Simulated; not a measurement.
The parent structure is SiC in the wurtzite structure (space group P6_3mc, No. 186; a = 3.075 Å, c = 5.049 Å).

Calculations: DFT with r2SCAN, PAW potentials and a 500 eV plane-wave cutoff, no spin-orbit coupling, earlier PAW set.

One change was made to it. Results:

```csv
quantity,base,after
band gap,2.65 eV,0.28 eV
density,3.22 g/cm³,2.14 g/cm³
```

Question: Which change produced these results?
(A) C → Be
(B) C → S
(C) Si → Pb

Answer: B, C → S. For comparison, the band gap in the other runs: Si → Pb gives zero; C → Be gives zero.

Spin-orbit coupling, missing from the scalar runs, can matter with Pb. Whether these cells are dynamically stable was not tested. As relaxed here, SiS, PbC and BeSi are hypothetical phases, not in the database extracts checked. The final runs are not spin-polarised. SiS and BeSi (to P6_3/mmc) changed shape or symmetry markedly on relaxing and may have left the parent's structure type. The zero or small gap of SiS and PbC can change with the level of theory.
